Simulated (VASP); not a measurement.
CsPbCl3: band gap against strain

CsPbCl3 (cubic perovskite, Pm-3m, 37.642 Å³/atom and stress up to 0.01 GPa in the relaxed cell, cube axes along x, y and z) under a strain ε along a cube axis (axis z), the other axes held. PBE in VASP (plane waves, PAW), 480 eV, 6×6×6 Γ-centred mesh, Gaussian smearing 0.05 eV; ions are relaxed, or left where forces stay under 0.02 eV/Å, within the symmetry of each cell. Against the start cell, which lies near the measured one, the relaxed cell differs by 6.6 % in volume; the values below rest on it. Gaps are the smallest on the run's k-mesh, which can miss an edge that lies off it, without spin-orbit coupling; in all rows the valence edge lies at about 1.0 Å⁻¹ from Γ and the conduction edge at about 1.0 Å⁻¹ from Γ.

Here s stands for strain and Eg for gap.

| strain (%) | gap (eV) |
|---|---|
| -3.00 | ? |
| -1.50 | 2.11 |
| -1.00 | 2.15 |
| -0.50 | 2.18 |
| 0.00 | 2.21 |

Taking a straight line for Eg over the 4 complete rows: Means: s -0.75000, Eg 2.162. About the means, the sum of products is 0.082500 and the sum of squares of s is 1.2500; the slope is their ratio. Least squares gives Eg = 2.212 + 0.0660·s. Residuals (row less fit): -0.003, 0.004, 0.001, -0.002; standard error 0.004 (degrees of freedom: 2). Over these rows the gap moves by 6.6 ± 0.3 eV per unit strain.

Question: Estimate the missing Eg (s = -3.00); what did the run itself give?

Answer: Eg = 2.212 + 0.0660 × (-3.0) = 2.014 eV. The calculation gives 2.01 eV, which the fit meets to the printed digits. The row lies outside the fitted rows, so this is an extrapolation. The scatter of the fitted rows lies at the last printed digit.

With Pb, Bi, Tl or Hg spin-orbit coupling changes such a gap by tenths of an eV to over 1 eV. The primitive cell can neither tilt nor turn polar against its symmetry, as such crystals can under strain. CsPbCl3 is here the ideal cubic form; the compound distorts at low or room temperature. Spin-orbit coupling is left out, which can shift this property for CsPbCl3. Rows are the converged runs of the series near zero and its far end, less any whose ions stayed unrelaxed beside relaxed ones; series whose fitted rows scatter by over a few per cent of the range, as at a crossing or softening among them, aren't shown in this form. Most that stay on the fit to the last digits aren't either.
